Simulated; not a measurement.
Functionals compared on H on the 1x1 (100) surface of rock-salt YN (cut with top plane N + Y), one in a 2x2 cell, started at the site 'bridge N-Y (span 2.5 Å)', in the program (plane waves, PAW). The structure was relaxed with PBE; the other rows are single points on it, each with its references at the same level. Cutoff 420 eV (500 eV for r2SCAN). The points keep PBE's geometry, so the relaxation of a polaron and the settling of charge on one site are left out.

Set-up: 33 atoms, 7.2 Å thick at the start under the adsorbate (thin: gaps and levels are the slab's own); mesh 3x3x1; 0.01 eV smearing; dipole correction on; 16 atoms held, the rest relaxed; held to the start's symmetry, so lower structures may exist; spin-polarised, no spin-orbit, no U, no dispersion correction. The slab shows no gap on its mesh. The starting moment vanished. At the end H has left the bridge and sits on top of N, bonded to it alone (N–H 1.04 Å; the nearest Y are 2.78 Å away). In PBE it is, or lies within 0.03 eV of, the lowest of the starts that converged. These notes are the PBE run's. RPBE: The program's check for a lower electronic state was not made. r2SCAN: The program's check for a lower electronic state was not made. Adsorption energies are against ½ H2(g). A negative adsorption energy means that the adsorbate is more stable on the surface than in its reference.

```csv
functional,adsorption energy (eV),work function of the top face (eV),rough cost of the single point
PBE,-0.23,1.49,–
RPBE,-0.04,1.43,very roughly 6 core-minutes
r2SCAN,[?],[?],roughly 70 core-minutes
```

Question: Some entries are withheld; supply them.

Answer: 
- r2SCAN, adsorption energy (eV): -0.07
- r2SCAN, work function of the top face (eV): 1.35

The program is a first-principles code.
